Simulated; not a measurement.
Consider the formation energy of the neutral Bi_Si in Si (diamond, Fd-3m). Reaction: Bi (R-3m) + 215 Si (diamond) → cell A.

Cell A: a supercell of 216 sites of Si (diamond, Fd-3m) with Bi on a Si site (4 Si at 2.65 Å); an odd number of electrons; spin state with PBE: no moments, k-point mesh 1×1×1.
```
CELL_PARAMETERS angstrom
     16.40997     0.00000     0.00000
      0.00000    16.40997     0.00000
      0.00000     0.00000    16.40997
ATOMIC_POSITIONS crystal
  Si 0.08336 0.24990 0.08336
  Si 0.00000 0.00000 0.16665
  Si 0.08336 0.08336 0.24990
  Si 0.00000 0.16665 0.00000
  Si 0.25018 0.25018 0.25018
  Si 0.16665 0.00000 0.00000
  Si 0.24990 0.08336 0.08336
  Si 0.16673 0.16673 0.16673
  Si 0.08311 0.24993 0.41664
  Si 0.00000 0.00000 0.50000
  Si 0.08288 0.08288 0.58350
  Si 0.00007 0.16662 0.33325
  Si 0.24844 0.24844 0.58378
  Si 0.16662 0.00007 0.33325
  Si 0.24993 0.08311 0.41664
  Si 0.16569 0.16569 0.49984
  Si 0.08312 0.24988 0.75012
  Si 0.00000 0.00000 0.83335
  Si 0.08333 0.08333 0.91667
  Si 0.99993 0.16662 0.66675
  Si 0.24988 0.24988 0.91688
  Si 0.16662 0.99993 0.66675
  Si 0.24988 0.08312 0.75012
  Si 0.16668 0.16668 0.83332
  Si 0.08288 0.58350 0.08288
  Si 0.00007 0.33325 0.16662
  Si 0.08311 0.41664 0.24993
  Si 0.00000 0.50000 0.00000
  Si 0.24844 0.58378 0.24844
  Si 0.16662 0.33325 0.00007
  Si 0.24993 0.41664 0.08311
  Si 0.16569 0.49984 0.16569
  Si 0.08300 0.58348 0.41652
  Si 0.00000 0.33329 0.50000
  Si 0.08300 0.41652 0.58348
  Si 0.00000 0.50000 0.33329
  Si 0.24953 0.58333 0.58333
  Si 0.16653 0.33327 0.33327
  Si 0.24953 0.41667 0.41667
  Si 0.16612 0.50000 0.50000
  Si 0.08311 0.58336 0.75007
  Si 0.99993 0.33325 0.83338
  Si 0.08288 0.41650 0.91712
  Si 0.00000 0.50000 0.66671
  Si 0.24993 0.58336 0.91689
  Si 0.16637 0.33325 0.66675
  Si 0.24844 0.41622 0.75156
  Si 0.16569 0.50016 0.83431
  Si 0.08333 0.91667 0.08333
  Si 0.99993 0.66675 0.16662
  Si 0.08312 0.75012 0.24988
  Si 0.00000 0.83335 0.00000
  Si 0.24988 0.91688 0.24988
  Si 0.16662 0.66675 0.99993
  Si 0.24988 0.75012 0.08312
  Si 0.16668 0.83332 0.16668
  Si 0.08288 0.91712 0.41650
  Si 0.00000 0.66671 0.50000
  Si 0.08311 0.75007 0.58336
  Si 0.99993 0.83338 0.33325
  Si 0.24993 0.91689 0.58336
  Si 0.16637 0.66675 0.33325
  Si 0.24844 0.75156 0.41622
  Si 0.16569 0.83431 0.50016
  Si 0.08336 0.91664 0.75010
  Si 0.00007 0.66675 0.83338
  Si 0.08336 0.75010 0.91664
  Si 0.00007 0.83338 0.66675
  Si 0.24990 0.91664 0.91664
  Si 0.16653 0.66673 0.66673
  Si 0.25018 0.74982 0.74982
  Si 0.16673 0.83327 0.83327
  Si 0.41664 0.24993 0.08311
  Si 0.33325 0.00007 0.16662
  Si 0.41664 0.08311 0.24993
  Si 0.33325 0.16662 0.00007
  Si 0.58378 0.24844 0.24844
  Si 0.50000 0.00000 0.00000
  Si 0.58350 0.08288 0.08288
  Si 0.49984 0.16569 0.16569
  Si 0.41667 0.24953 0.41667
  Si 0.33329 0.00000 0.50000
  Si 0.41652 0.08300 0.58348
  Si 0.33327 0.16653 0.33327
  Si 0.58333 0.24953 0.58333
  Si 0.50000 0.00000 0.33329
  Si 0.58348 0.08300 0.41652
  Si 0.50000 0.16612 0.50000
  Si 0.41622 0.24844 0.75156
  Si 0.33325 0.99993 0.83338
  Si 0.41650 0.08288 0.91712
  Si 0.33325 0.16637 0.66675
  Si 0.58336 0.24993 0.91689
  Si 0.50000 0.00000 0.66671
  Si 0.58336 0.08311 0.75007
  Si 0.50016 0.16569 0.83431
  Si 0.41652 0.58348 0.08300
  Si 0.33327 0.33327 0.16653
  Si 0.41667 0.41667 0.24953
  Si 0.33329 0.50000 0.00000
  Si 0.58333 0.58333 0.24953
  Si 0.50000 0.33329 0.00000
  Si 0.58348 0.41652 0.08300
  Si 0.50000 0.50000 0.16612
  Si 0.40667 0.59333 0.40667
  Si 0.33062 0.33062 0.49935
  Si 0.40667 0.40667 0.59333
  Si 0.33062 0.49935 0.33062
  Si 0.59333 0.59333 0.59333
  Si 0.49935 0.33062 0.33062
  Si 0.59333 0.40667 0.40667
  Bi 0.50000 0.50000 0.50000
  Si 0.41667 0.58333 0.75047
  Si 0.33325 0.33325 0.83363
  Si 0.41652 0.41652 0.91700
  Si 0.33062 0.50065 0.66938
  Si 0.58348 0.58348 0.91700
  Si 0.50065 0.33062 0.66938
  Si 0.58333 0.41667 0.75047
  Si 0.50000 0.50000 0.83388
  Si 0.41650 0.91712 0.08288
  Si 0.33325 0.66675 0.16637
  Si 0.41622 0.75156 0.24844
  Si 0.33325 0.83338 0.99993
  Si 0.58336 0.91689 0.24993
  Si 0.50000 0.66671 0.00000
  Si 0.58336 0.75007 0.08311
  Si 0.50016 0.83431 0.16569
  Si 0.41652 0.91700 0.41652
  Si 0.33062 0.66938 0.50065
  Si 0.41667 0.75047 0.58333
  Si 0.33325 0.83363 0.33325
  Si 0.58348 0.91700 0.58348
  Si 0.50065 0.66938 0.33062
  Si 0.58333 0.75047 0.41667
  Si 0.50000 0.83388 0.50000
  Si 0.41664 0.91689 0.75007
  Si 0.33327 0.66673 0.83347
  Si 0.41664 0.75007 0.91689
  Si 0.33327 0.83347 0.66673
  Si 0.58350 0.91712 0.91712
  Si 0.49935 0.66938 0.66938
  Si 0.58378 0.75156 0.75156
  Si 0.49984 0.83431 0.83431
  Si 0.75012 0.24988 0.08312
  Si 0.66675 0.99993 0.16662
  Si 0.75012 0.08312 0.24988
  Si 0.66675 0.16662 0.99993
  Si 0.91688 0.24988 0.24988
  Si 0.83335 0.00000 0.00000
  Si 0.91667 0.08333 0.08333
  Si 0.83332 0.16668 0.16668
  Si 0.75156 0.24844 0.41622
  Si 0.66671 0.00000 0.50000
  Si 0.75007 0.08311 0.58336
  Si 0.66675 0.16637 0.33325
  Si 0.91689 0.24993 0.58336
  Si 0.83338 0.99993 0.33325
  Si 0.91712 0.08288 0.41650
  Si 0.83431 0.16569 0.50016
  Si 0.74982 0.25018 0.74982
  Si 0.66675 0.00007 0.83338
  Si 0.75010 0.08336 0.91664
  Si 0.66673 0.16653 0.66673
  Si 0.91664 0.24990 0.91664
  Si 0.83338 0.00007 0.66675
  Si 0.91664 0.08336 0.75010
  Si 0.83327 0.16673 0.83327
  Si 0.75007 0.58336 0.08311
  Si 0.66675 0.33325 0.16637
  Si 0.75156 0.41622 0.24844
  Si 0.66671 0.50000 0.00000
  Si 0.91689 0.58336 0.24993
  Si 0.83338 0.33325 0.99993
  Si 0.91712 0.41650 0.08288
  Si 0.83431 0.50016 0.16569
  Si 0.75047 0.58333 0.41667
  Si 0.66938 0.33062 0.50065
  Si 0.75047 0.41667 0.58333
  Si 0.66938 0.50065 0.33062
  Si 0.91700 0.58348 0.58348
  Si 0.83363 0.33325 0.33325
  Si 0.91700 0.41652 0.41652
  Si 0.83388 0.50000 0.50000
  Si 0.75156 0.58378 0.75156
  Si 0.66673 0.33327 0.83347
  Si 0.75007 0.41664 0.91689
  Si 0.66938 0.49935 0.66938
  Si 0.91712 0.58350 0.91712
  Si 0.83347 0.33327 0.66673
  Si 0.91689 0.41664 0.75007
  Si 0.83431 0.49984 0.83431
  Si 0.75010 0.91664 0.08336
  Si 0.66673 0.66673 0.16653
  Si 0.74982 0.74982 0.25018
  Si 0.66675 0.83338 0.00007
  Si 0.91664 0.91664 0.24990
  Si 0.83338 0.66675 0.00007
  Si 0.91664 0.75010 0.08336
  Si 0.83327 0.83327 0.16673
  Si 0.75007 0.91689 0.41664
  Si 0.66938 0.66938 0.49935
  Si 0.75156 0.75156 0.58378
  Si 0.66673 0.83347 0.33327
  Si 0.91712 0.91712 0.58350
  Si 0.83347 0.66673 0.33327
  Si 0.91689 0.75007 0.41664
  Si 0.83431 0.83431 0.49984
  Si 0.75012 0.91688 0.75012
  Si 0.66675 0.66675 0.83363
  Si 0.75012 0.75012 0.91688
  Si 0.66675 0.83363 0.66675
  Si 0.91667 0.91667 0.91667
  Si 0.83363 0.66675 0.66675
  Si 0.91688 0.75012 0.75012
  Si 0.83332 0.83332 0.83332
```

Reference: Bi (R-3m), 2 atoms in the cell, k-point mesh 16×16×16 on the run's own vectors. Conventional cell: a = 4.5795 Å, b = 4.5795 Å, c = 12.1908 Å, α = 90.00°, β = 90.00°, γ = 120.00°.

Reference: Si (diamond, Fd-3m), 216 atoms in the cell, the relaxed perfect crystal repeated, atoms not moved again, k-point mesh 1×1×1 on the run's own vectors.

Computed with an electronic-structure code (plane waves, PAW), the program's default PAW set, cutoff 500 eV. The structures are at rest with PBE, within the held lattices; other levels are single points on them. Neutral cells; Fermi-Dirac smearing of at most 0.10 eV in the solids, energies taken to zero width. The lattices are those relaxed with PBE, so at other levels the solids can be strained. Larger cells are relaxed from a start prepared with the learned potential CHGNet till forces fall under 0.03 eV/Å, which some starts already meet. A dispersion term (D3(BJ), or D4 for r2SCAN) was computed beside these levels and is taken off wherever the name lacks it. The PAW files were made for PBE and serve at the other functionals too. Space groups of crystals are read within 0.01 Å. Static lattices, no vibrational contributions. Cells are local rest points, mostly with their start's symmetry. The runs are scalar-relativistic, without spin-orbit coupling. Values are for these cell sizes. Mesh and cell size may move defect energies by 0.1 eV or more. Cell A has symmetry P-43m within 0.02 Å and got no random move, so less symmetric positions, which may lie lower, weren't tried.

**Question.** Predict the value from r2SCAN.

**Answer.** 1.63 eV, for Bi (R-3m) + 215 Si (diamond) → cell A.

The program is an electronic-structure code.
